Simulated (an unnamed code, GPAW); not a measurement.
An unnamed-code input for a self-consistent single point of CoAs (Cmcm, 4 atoms in the cell) (DFT, LDA (PW92), plane waves, PAW files made with PBE):

Unnamed-code input:
```yaml
# CoAs
crystal:
  lattice:
    - [1.778514, -3.072631, 0.000000]
    - [1.778514, 3.072631, 0.000000]
    - [0.000000, 0.000000, 5.008798]
  atoms:
    - { symbol: Co, position: [0.000000, 0.000000, 0.500000] }
    - { symbol: Co, position: [0.000000, 0.000000, 0.000000] }
    - { symbol: As, position: [0.333830, 0.666170, 0.250000] }
    - { symbol: As, position: [0.666170, 0.333830, 0.750000] }
kpoints:
  mp_grid:
    grid: [8, 8, 5]
hamiltonian:
  xc: lda
  pseudopotentials:
    paw: { folder: ./paw }
    kind: paw
scf:
  occupations:
    method: gaussian
    width: 0.2
output:
  forces: true
  eigenvalues: true
  stress: true
```

Task: Write the same calculation as an input for GPAW.

Result: This is the input that was run; spellings and numerical settings could be chosen otherwise.

```python
from ase import Atoms
from ase.units import GPa
from gpaw import GPAW

atoms = Atoms(['Co', 'Co', 'As', 'As'],
              cell=[[1.778514, -3.072631, 0.000000],
                    [1.778514, 3.072631, 0.000000],
                    [0.000000, 0.000000, 5.008798]],
              scaled_positions=[[0.000000, 0.000000, 0.500000],
                                [0.000000, 0.000000, 0.000000],
                                [0.333830, 0.666170, 0.250000],
                                [0.666170, 0.333830, 0.750000]],
              pbc=True)

calc = GPAW(mode={'name': 'pw', 'ecut': 800},
            xc='LDA',
            kpts={'size': (8, 8, 5), 'gamma': True},
            occupations={'name': 'methfessel-paxton', 'width': 0.2, 'order': 0},
            nbands=-12,
            convergence={'forces': 0.001},
            symmetry={'symmorphic': False, 'tolerance': 0.0005},
            maxiter=100,
            txt='-')

atoms.calc = calc

energy = atoms.get_potential_energy()
print('Energy (eV):', round(energy, 6))
forces = atoms.get_forces()
print('Forces (eV/Ang):')
print(forces.round(5))
stress = atoms.get_stress()
print('Stress (GPa, Voigt):', (stress / GPa).round(4))
```

Basis, cutoffs, solver keys and any potentials are the target program's own. This input uses DFT LDA (Perdew-Wang 92), plane waves, GPAW PAW datasets LDA (gpaw-data 1.0.1). Both programs use the same LDA parametrisation here, but different PAW data: the unnamed code treats 17 electrons of Co and 15 of As as valence, GPAW 9 and 5. Both were run: pressure -10.52 GPa in the unnamed code and -9.54 in GPAW; largest force 0.010 eV/Å in the unnamed code and 0.011 in GPAW. The unnamed code's pressure is the one without its finite-basis correction.

On the unnamed code: the starting cell comes from a database of computed structures (which also holds hypothetical and non-ambient phases and stackings), without a prior relaxation at this level. Its lattice was rescaled by a random factor within 2.5 % of one. Spin polarisation is off, so a magnetic state, if there is one, cannot be reached. With a pressure of about -10 GPa the cell is away from its equilibrium volume at this level.

On GPAW: the starting cell comes from a database of computed structures (which also holds hypothetical and non-ambient phases and stackings), without a prior relaxation at this level. Its lattice was rescaled by a random factor within 2.5 % of one. Spin polarisation is off, so a magnetic state, if there is one, cannot be reached. With a pressure of about -10 GPa the cell is away from its equilibrium volume at this level.
